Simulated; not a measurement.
Step 4 of the relaxation of Ga vacancy + Si on the Ga site in beta Ga2O3, charge −2: positions (Å) and forces (eV/Å). The numbers are results of PBE, PAW (plane waves to 420 eV), not measurements. 2×2×2 shifted k-points, no spin polarisation. The relaxation began from host sites, with small random moves.

```
119
Lattice="12.4550 0.0000 0.0019 0.0000 9.2503 0.0000 -2.7845 0.0000 11.4200" Properties=species:S:1:pos:R:3:forces:R:3 pbc="T T T"
Ga     1.5270     1.4608     1.8300    0.0431   -0.1487    0.0348
Ga     3.1641    -0.0189     3.9781   -0.0957    0.0649   -0.0314
Ga     4.7974     1.5453     1.1834   -0.0046    0.0926   -0.0113
Ga     6.2277     1.5252     4.5281   -0.0021    0.0113    0.0001
Ga     7.7693     0.0129     1.8191    0.0403   -0.0469    0.0250
Ga     9.5942     1.5428     3.9357    0.0404    0.1227    0.0197
Ga    11.0674    -0.0134     1.2265    0.0236   -0.0477    0.1037
O     -1.0321     1.8534     4.2285    0.3747    0.1623    0.1087
O      1.9355    -0.0078     0.5657   -0.0122    0.0024   -0.0989
O      1.4760    -0.0171     3.0916    0.0611    0.0592    0.0189
O      3.4517     1.6634     2.4892   -0.0234   -0.0726    0.0352
O      3.0059     1.5563     5.1127    0.0202   -0.0330   -0.0326
O      5.8120     0.0083     1.4695   -0.0007    0.0017    0.0039
O      5.2042    -0.0062     4.2449   -0.0149    0.0225   -0.0085
O      8.0994     1.5401     0.6170   -0.0103    0.0019   -0.0237
O      7.5943     1.5422     3.2133   -0.0071   -0.0175    0.0561
O      9.6736     0.0356     2.4913   -0.0002    0.0004   -0.0846
O      9.1415     0.0283     5.0883   -0.0240    0.0087    0.0835
O     12.0550     1.5329     1.4514   -0.0134    0.0712   -0.0211
Ga    -1.3738    -0.0069    10.2236    0.0398   -0.0437    0.1058
Ga     0.1804     1.4741     7.3362    0.0508   -0.0990   -0.0057
Ga     1.8610    -0.0098     9.6323   -0.0100    0.0039    0.0122
Ga     3.4419     1.5277     6.9042   -0.0370   -0.0087   -0.0362
Ga     4.8309     1.5373    10.2483    0.0007    0.0112    0.0167
Ga     6.3939    -0.0038     7.5067   -0.0461   -0.0271   -0.0351
Ga     8.1454     1.5311     9.6470   -0.0133    0.0043    0.0115
Ga     9.6957     0.0024     6.8562   -0.0003   -0.0779   -0.0840
O     -2.3702     1.5459     9.9489   -0.0205    0.0220   -0.0339
O      0.6369    -0.0230     6.3743   -0.0819    0.1385    0.0659
O     -0.0006    -0.0193     8.9672   -0.0074    0.0384   -0.0464
O      2.0737     1.5935     8.1973   -0.0271   -0.0278    0.0354
O      1.5526     1.5545    10.7986    0.0091   -0.0287   -0.0133
O      4.4378    -0.0130     7.2004    0.0450    0.0075    0.0201
O      3.8280    -0.0016     9.9579    0.0158    0.0108   -0.0111
O      6.7028     1.5351     6.3365   -0.0065   -0.0130   -0.0080
O      6.2158     1.5354     8.9484    0.0221   -0.0130   -0.0008
O      8.3055    -0.0021     8.1929    0.0305    0.0336    0.0214
O      7.7986    -0.0033    10.8225   -0.0024    0.0100   -0.0449
O     10.6655     1.5521     7.1724    0.0119    0.0295    0.0171
Si    -0.0502     3.0873     4.5281   -0.3349   -0.1965   -0.1963
Ga     1.5175     4.6627     1.8047    0.0071   -0.0211    0.0277
Ga     3.2985     3.0781     3.9372   -0.0033   -0.0159    0.0002
Ga     4.8015     4.6131     1.1709    0.0054    0.0060    0.0318
Ga     6.2664     4.6202     4.5503   -0.0011   -0.0033   -0.0362
Ga     7.7528     3.0769     1.8022    0.0134    0.0342   -0.0122
Ga     9.5389     4.6051     3.9093   -0.0354   -0.0501    0.0317
Ga    11.0587     3.0726     1.1951    0.0028   -0.0073    0.0329
O     -0.9057     4.5324     4.2914    0.2372   -0.0292    0.0644
O      1.8230     3.0771     0.6774   -0.0049    0.0073    0.0102
O      1.2530     3.0998     3.4405   -0.0598    0.1115   -0.0799
O      3.4291     4.5955     2.4925   -0.0091   -0.0260   -0.0291
O      3.0177     4.6277     5.0937   -0.0345   -0.0024    0.0038
O      5.8150     3.0833     1.4564    0.0245   -0.0067   -0.0122
O      5.2610     3.0875     4.2535    0.0023    0.0026    0.0132
O      8.0940     4.6135     0.6147    0.0134    0.0033   -0.0243
O      7.5933     4.6145     3.2103   -0.0409    0.0214    0.0284
O      9.6559     3.1041     2.4625    0.0206    0.0059   -0.0046
O      9.0819     3.1044     5.0964   -0.0042   -0.0029    0.0391
O     12.0410     4.6273     1.4886    0.0054   -0.0547    0.0128
Ga    -1.3520     3.0754    10.2572    0.0010    0.0199   -0.0048
Ga     0.1368     4.6400     7.4848   -0.0251    0.0326    0.0118
Ga     1.8894     3.0728     9.5905    0.0129    0.0332    0.0054
Ga     3.4596     4.6226     6.8875   -0.0285    0.0055    0.0029
Ga     4.8430     4.6180    10.2482   -0.0081    0.0111    0.0091
Ga     6.3779     3.0741     7.5132    0.0108    0.0179   -0.0159
Ga     8.1473     4.6167     9.6353   -0.0097    0.0270    0.0117
Ga     9.6492     3.0778     6.8668   -0.0104    0.0295   -0.0892
O     -2.3637     4.6179     9.9667   -0.0402    0.0046   -0.0118
O      0.4467     3.1097     6.1399   -0.0910   -0.0624    0.0539
O     -0.0202     3.1060     8.8812   -0.0211   -0.0956   -0.0047
O      2.0588     4.6022     8.1572    0.0282    0.0183    0.0240
O      1.5509     4.6120    10.7877    0.0105    0.0030   -0.0310
O      4.4412     3.0756     7.1982    0.0537    0.0103    0.0120
O      3.8419     3.0821     9.9473    0.0103   -0.0030   -0.0018
O      6.7103     4.6209     6.3538   -0.0125    0.0038    0.0162
O      6.2174     4.6189     8.9453    0.0093   -0.0202    0.0122
O      8.2932     3.0775     8.2026    0.0143   -0.0087    0.0073
O      7.8042     3.0810    10.8095   -0.0228   -0.0058   -0.0260
O     10.6506     4.6180     7.1754   -0.0115   -0.0264   -0.0117
Ga    -0.0178     6.2732     4.5171   -0.0344   -0.0834   -0.0198
Ga     1.5496     7.7446     1.8317   -0.0015    0.1111    0.0588
Ga     3.3088     6.1631     3.9118    0.0075    0.0142   -0.0354
Ga     4.8352     7.6990     1.1908   -0.0430   -0.0663   -0.0059
Ga     6.2296     7.7200     4.5303    0.0292   -0.0216    0.0159
Ga     7.7659     6.1526     1.8017    0.0000   -0.0248    0.0198
Ga     9.5710     7.7059     3.9562    0.0922    0.0001    0.0182
Ga    11.0424     6.1662     1.1871    0.0124    0.0465    0.0357
O     -1.0706     7.6500     4.1515   -0.1071    0.0129   -0.0058
O      1.8911     6.1745     0.6220   -0.0403    0.0037    0.0144
O      1.3838     6.1557     3.2254    0.0169   -0.0870   -0.0040
O      3.5044     7.6150     2.4969    0.0223    0.0868    0.0069
O      2.9730     7.6685     5.1144    0.0665   -0.0187   -0.0251
O      5.8248     6.1419     1.4602    0.0289    0.0100    0.0063
O      5.2654     6.1581     4.2512    0.0191   -0.0372    0.0141
O      8.0955     7.7101     0.6333   -0.0078    0.0057   -0.0504
O      7.6207     7.7111     3.2339   -0.0266   -0.0224   -0.0235
O      9.6592     6.0947     2.4630   -0.0128    0.0326   -0.0267
O      9.1218     6.1122     5.0936   -0.0049   -0.0198    0.0278
O     12.0648     7.6909     1.4027   -0.0327    0.0069   -0.0598
Ga    -1.3651     6.1712    10.2460    0.0158    0.0062    0.0000
Ga     0.1797     7.7594     7.3903    0.0024    0.0556   -0.0105
Ga     1.8863     6.1730     9.6226    0.0066   -0.0287   -0.0161
Ga     3.4241     7.7026     6.9054   -0.0547    0.0384   -0.0144
Ga     4.8318     7.7087    10.2542   -0.0169   -0.0317    0.0199
Ga     6.3812     6.1661     7.5157    0.0018   -0.0036   -0.0407
Ga     8.1399     7.7119     9.6461    0.0115   -0.0399    0.0131
Ga     9.6532     6.1615     6.8709    0.0104    0.0180   -0.0421
O     -2.3824     7.6992     9.9313   -0.0075   -0.0052   -0.0149
O      0.4907     6.1543     6.3183    0.0193   -0.0363    0.0256
O     -0.0075     6.1456     8.9346   -0.0261    0.0364   -0.0432
O      2.0991     7.6655     8.2392   -0.0203    0.0109    0.0562
O      1.5732     7.6950    10.8186    0.0180    0.0209   -0.0086
O      4.4427     6.1671     7.2034    0.0308   -0.0325   -0.0028
O      3.8440     6.1579     9.9603    0.0273   -0.0051   -0.0014
O      6.7224     7.7052     6.3339   -0.0294    0.0129    0.0217
O      6.2153     7.7050     8.9479    0.0080    0.0353    0.0282
O      8.2916     6.1570     8.2010    0.0211    0.0001    0.0158
O      7.7893     6.1553    10.8013   -0.0204   -0.0011   -0.0285
O     10.6508     7.6960     7.1676   -0.0216    0.0019    0.0460
```

The cell's energy here lies 0.024 eV above the relaxed end, reached after 7 steps.
